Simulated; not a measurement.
## Convergence series on the (101) slab of PbTiO3 (cut from a parent of space group no. 99; 15 atoms in the cell)

```yaml
crystal:
  lattice:
    - [3.84501, 0.00000, 0.00000]
    - [0.00000, 5.61465, 0.00000]
    - [0.00000, 0.00000, 18.41800]
  atoms:
    - { symbol: Ti, position: [0.50000, 0.46142, 0.27147] }
    - { symbol: Ti, position: [0.50000, 0.99244, 0.42578] }
    - { symbol: Ti, position: [0.50000, 0.52347, 0.58008] }
    - { symbol: Pb, position: [0.00000, 0.47226, 0.41991] }
    - { symbol: Pb, position: [0.00000, 0.00329, 0.57422] }
    - { symbol: Pb, position: [0.00000, 0.53432, 0.72853] }
    - { symbol: O, position: [0.50000, 0.76623, 0.36005] }
    - { symbol: O, position: [0.50000, 0.26623, 0.36005] }
    - { symbol: O, position: [0.00000, 0.50071, 0.28289] }
    - { symbol: O, position: [0.50000, 0.29725, 0.51435] }
    - { symbol: O, position: [0.50000, 0.79725, 0.51435] }
    - { symbol: O, position: [0.00000, 0.03174, 0.43720] }
    - { symbol: O, position: [0.50000, 0.82828, 0.66866] }
    - { symbol: O, position: [0.50000, 0.32828, 0.66866] }
    - { symbol: O, position: [0.00000, 0.56276, 0.59150] }
```

Method of the run: PBE, PAW files (plane waves).

The starting cell has typed, rounded lattice constants, without a prior relaxation at this level. The slab is cut from that crystal, and its faces are unrelaxed. Its lattice was rescaled in the plane by a random factor within 2.5 % of one. Spin polarisation is off, so a magnetic state, if there is one, cannot be reached. The two faces of this cut differ, and no dipole correction was used. In the base run, forces exceed 1 eV/Å. Without a gap this mesh is coarse (it stands for a supercell whose shortest in-plane vector is 11 Å).

Held fixed: kpoints.mp_grid.grid = 3 2 1; hamiltonian.xc = pbe; hamiltonian.pseudopotentials = {kind: paw} (the program's default PAW files); scf.occupations.method = cold; scf.occupations.width = 0.0147 Ry.

ΔF is the free energy per atom less that of the last row (28.0).

```
vacuum between outermost atoms (Å)  ΔF (meV/atom)  largest force (eV/Å)  plane waves  iterations
----------------------------------  -------------  --------------------  -----------  ----------
3.0                                         -15.6                 4.988         4845          19
4.0                                         -11.5                 5.151         5255          22
5.0                                          -5.2                 5.375         5695          28
6.0                                          -2.4                 5.465         6111          25
8.0                                         -1.04                 5.492         6961          26
10.0                                        -0.59                 5.489         7823          30
12.0                                        -0.42                 5.486         8659          22
15.0                                        -0.30                 5.483         9957          21
18.0                                        -0.16                 5.481        11195          22
22.0                                        -0.08                 5.479        12895          25
28.0                                         0.00                 5.477        15415          27
```

Largest force within 0.01 eV/Å of the last row: from vacuum between outermost atoms (Å) = 12.0 on; the one before it is off by 0.012 eV/Å. The value it settles on is 5.477 eV/Å at this level of theory and with the other settings as held.

Left out of this page: 1 run of the series outside the window shown, repeating another row's setting, or not comparable.

Keys are those of the program.
